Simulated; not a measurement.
```
CELL_PARAMETERS angstrom
     16.50000     0.00000     0.00000
      0.00000    15.00000     0.00000
      0.00000     0.00000     2.59515
ATOMIC_POSITIONS crystal
  Rh 0.34434 0.50000 0.00000
  Rh 0.42094 0.37224 0.50000
  Rh 0.42094 0.62776 0.50000
  Rh 0.50000 0.50000 0.00000
  Rh 0.57906 0.37224 0.50000
  Rh 0.57906 0.62776 0.50000
  Rh 0.65566 0.50000 0.00000
```

The numbers are results of PBE (plane waves to 420 eV, PAW), not measurements. Mesh 1×1×24. No spin polarisation, so a magnetic state wasn't tested. Periodic along z alone, with about 11 Å of vacuum beside it. A model structure. It keeps the symmetry and period of its start, so it need not be a minimum against all distortions. Buckling under compression is shut out by symmetry and the short period.

### Question
Say what this body is, and give its properties.

### Answer
Bare Rh wire along [110], 7 atoms a period. An idealised model, cut from the bulk lattice.
| Item | Result |
|---|---|
| largest distance between nuclei across the axis | 5.14 Å |
| energy over the bulk Rh | +1292 meV/atom |
| PBE gap | none (under 0.01 eV) |
| axial stiffness dF/dε | 120 nN |
